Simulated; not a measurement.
```
CELL_PARAMETERS angstrom
      3.86904     0.00000     0.00000
      0.00000     5.46735     0.00000
      0.00000     0.00000    38.95117
ATOMIC_POSITIONS crystal
  Si 0.00000 0.98525 0.00049
  Si 0.50000 0.23323 0.00005
  Si 0.50000 0.47492 0.05015
  Si 0.00000 0.72433 0.04928
  Si 0.00000 0.97624 0.09905
  Si 0.50000 0.22603 0.09964
  Si 0.50000 0.47602 0.14912
  Si 0.00000 0.72590 0.14886
  Si 0.00000 0.97610 0.19864
  Si 0.50000 0.22599 0.19864
  Si 0.50000 0.47602 0.24816
  Si 0.00000 0.72590 0.24842
  Si 0.00000 0.97624 0.29823
  Si 0.50000 0.22603 0.29765
  Si 0.50000 0.47492 0.34714
  Si 0.00000 0.72433 0.34800
  Si 0.00000 0.98525 0.39679
  Si 0.50000 0.23323 0.39723
  Al 0.50000 0.50808 0.44706
  P  0.00000 0.76516 0.44723
  Al 0.00000 0.02038 0.49740
  P  0.50000 0.27110 0.49831
  Al 0.50000 0.51903 0.54831
  P  0.00000 0.77057 0.54766
  Al 0.00000 0.01875 0.59805
  P  0.50000 0.27027 0.59839
  Al 0.50000 0.51878 0.64851
  P  0.00000 0.77045 0.64835
  Al 0.00000 0.01868 0.69864
  P  0.50000 0.27024 0.69864
  Al 0.50000 0.51878 0.74878
  P  0.00000 0.77045 0.74893
  Al 0.00000 0.01875 0.79923
  P  0.50000 0.27027 0.79890
  Al 0.50000 0.51903 0.84897
  P  0.00000 0.77057 0.84963
  Al 0.00000 0.02038 0.89989
  P  0.50000 0.27110 0.89897
  Al 0.50000 0.50808 0.95022
  P  0.00000 0.76516 0.95005
```

Levels used, each named beside its values: PBE (plane waves to 420 eV, PAW); HSE06 (plane waves to 420 eV, PAW). Geometries and values that name no level are of the first. No spin–orbit coupling; PBE gaps are too small against experiment. Its k-point mesh 6×5×1, Fermi–Dirac width 0.01 eV. HSE06 ran on meshes of its own (5×4×5); its edges and gaps are taken over the mesh and over extra points off it, mostly where PBE has its edges.

Problem. This cell holds two materials in layers. Name them, and give its gap and band alignment.

Solution. A (110) superlattice of 9 layers of Si and 11 of AlP (both in the zinc blende type), in-plane lattice that of Si; the cell holds Si18Al11P11. Offsets are the edge of AlP less that of Si.
strain of bulk AlP held on this lattice, in plane and along the normal: -0.66 and -0.74 %, then +0.45 %
PBE gap of the superlattice over the mesh and listed points off it: 0.72 eV
valence offset, AlP less Si (PBE): -0.90 eV
conduction offset, AlP less Si (PBE): +0.05 eV
valence offset, AlP less Si (HSE06 edges on the PBE line-up): -1.04 eV
conduction offset, AlP less Si (HSE06 edges on the PBE line-up): +0.04 eV
